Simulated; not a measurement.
Input:

End structure of a slab of composition ScC (8 atoms a cell, 7.0 Å from the lowest to the highest atom), built from the crystal ScC of space group 225, at the in-plane lattice given:

```xyz
8
Lattice="3.3133 0.0000 0.0000 -3.3133 3.3133 0.0000 0.0000 0.0000 26.0000" Properties=species:S:1:pos:R:3 pbc="T T T"
C      0.0000     0.0000     8.0000
C     -1.6567     1.6567    10.3429
C     -0.0013    -0.0001    12.6619
C     -1.6620     1.6534    14.9708
Sc     0.0000     0.0000    10.3429
Sc    -1.6567     1.6567     8.0000
Sc    -0.0045    -0.0025    14.9915
Sc    -1.6580     1.6565    12.6750
```

Set-up: 8 atoms; mesh 12x9x1; 0.1 eV smearing; dipole correction on; 4 atoms held, the rest relaxed; no symmetry held; no spin, no spin-orbit, no U.

Question: What work function of the top face does PBE run with an electronic-structure code give?

Answer: 4.13 eV
